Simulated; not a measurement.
Defect: interstitial Li in zinc-blende AlAs, charge state +1. The step: a direct jump of one Li atom; the atom moves 2.49 Å along (-0.25, 0.25, 0.25) of the unit cell; the moving atom starts with neighbours 3 Al at 2.92, 3 Al at 2.93; 3 As at 2.50, As at 2.52 Å and ends with 3 Al at 2.62, Al at 2.64; 6 As at 2.84 Å. DFT values are from the program (plane-wave PAW, 420 eV unless said) in a cell of 64 host sites, spin-restricted, static, with no finite-size correction. The charge state is imposed; whether it is stable for some Fermi level was not computed. Sites that were not tried may lie lower. For the PBE band: the saddle point's order was not checked, and it lies on a symmetry element of the cell, where a band can be held.

```csv
Level,Forward barrier (eV),Cost of the band or of the saddle's single point
"CHGNet universal potential (has no charge state), its own band",0.19,-
"PBE, one k-point at (0.250, 0.250, 0.250), band relaxed",0.62,about 15 core-minutes (a rough figure)
"PBE, a 2×2×2 k-point mesh shifted by half a step, same geometries",0.61,roughly 4 core-minutes
"r2SCAN at 500 eV, one k-point at (0.250, 0.250, 0.250), same geometries",[?],about 2.5 core-minutes (a rough figure)
```

Question: Some entries are withheld; supply them.

Answer: 
- r2SCAN at 500 eV, one k-point at (0.250, 0.250, 0.250), same geometries, Forward barrier (eV): 0.67

The program is a code for electronic structure.
